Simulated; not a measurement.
Start from NaF in the rock salt structure (space group Fm-3m, No. 225; a = 4.7016 Å).

(Cell as relaxed with PBE.)

Levels (PAW): PBE (420 eV, scalar-relativistic without spin-orbit coupling); r2SCAN (500 eV, without spin-orbit coupling).

Each level relaxes its own structure.

| base | PBE | r2SCAN |
|---|---|---|
| volume per atom | 12.99 Å³ | 12.12 Å³ |
| lattice parameter a | 470.2 pm | 459.5 pm |
| band gap | 6.09 eV | 7.28 eV |

The change: a hydrostatic pressure of 2.1 GPa.

| quantity | PBE | r2SCAN |
|---|---|---|
| mean gap deformation potential ΔEg/Δln V | -5.3 eV | [?] |
| shift of the gap caused by the change | +0.23 eV | [?] |
| lattice parameter a | 463.5 pm | [?] |

Question: Predict the r2SCAN column.

Answer: 
- mean gap deformation potential ΔEg/Δln V, r2SCAN: -5.9 eV
- shift of the gap caused by the change, r2SCAN: +0.21 eV
- lattice parameter a, r2SCAN: 454.0 pm

PBE's mean gap deformation potential ΔEg/Δln V lies 0.6 eV above r2SCAN's; PBE's lattice parameter a lies 9.5 pm above r2SCAN's (2.1 %). Neither level is exact; r2SCAN is the comparison here, not a measurement.

Load acts through the strain it causes; cell and atoms are relaxed under it. Stability against distortions was not tested.
